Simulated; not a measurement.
Consider CsSnI3 in the cubic perovskite structure (space group Pm-3m, No. 221; a = 6.130 Å).

Now apply this change: hydrostatic tension (pressure −1 GPa).

Levels (PAW): PBEsol (420 eV, scalar-relativistic without spin-orbit coupling); r2SCAN (500 eV, no spin-orbit coupling); HSE06 (420 eV, no SOC).

One geometry, relaxed with PBEsol, under each level:

```csv
level,band gap,lowest conduction level above the VBM at special points,pressure
PBEsol,0.39 eV,R 0.39 eV; M 0.83 eV; X 1.16 eV; Γ 2.21 eV,-1.00 GPa
r2SCAN,0.55 eV,R 0.55 eV; M 0.96 eV; X 1.27 eV; Γ 2.65 eV,-0.34 GPa
HSE06,(withheld),(withheld),–
```

Task: Give the withheld HSE06 results.

Result: 
- HSE06, band gap: 0.78 eV
- HSE06, lowest conduction level above the VBM at special points: R 0.78 eV; M 1.23 eV; X 1.57 eV; Γ 2.81 eV

Single points use the geometry relaxed with PBEsol. Their cutoffs differ, which shifts pressures a little. The hybrid gap comes from the SCF mesh plus the semilocal run's edge points and a few special points and is an upper bound. With I present, leaving out spin-orbit coupling can change the band edges. Load acts through the strain it causes; cell and atoms are relaxed under it. No phonon test of stability was made. Many cubic perovskites are stable only at high temperature; tilts and polar distortions were not tested.
